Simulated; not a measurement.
Structures of equal composition on the (111)A surface of zinc-blende InP (In plane on top): 2x2 Al adatom at H3; 2x2 Al adatom at T4. The slabs share one bottom face, and each structure is named by its start. These are constructed structures in small cells; real faces may alloy, dewet or reconstruct in larger ones, and not all known structures of the face are among them. Slabs of about 14 Å with all that they carry, Fermi-Dirac smearing of 0.025 eV. Bottom of the slabs: H caps. Relaxed from the named starts with such symmetry as they have, on meshes of like density; energies extrapolated to zero smearing; no spin-orbit coupling, no U. Spin-polarised runs, if any, are marked in brackets, and their order is one that fits the cell; the others ran without spin. Where a second, spin-polarised start was run, the lower counts.

Host crystal: zinc-blende InP, with a band gap (PBE, scalar-relativistic without spin-orbit coupling).

These are r2SCAN, at the PBE geometry (plane waves to 500 eV, PAW) values and carry that method's errors.

Task: Put the candidates in order of energy per 1x1 cell, lowest first, for r2SCAN, at the PBE geometry.

Result: 2x2 Al adatom at T4 (0.000 eV, gap 0.41 eV on the mesh), 2x2 Al adatom at H3 (0.048 eV, gap 0.59 eV on the mesh)
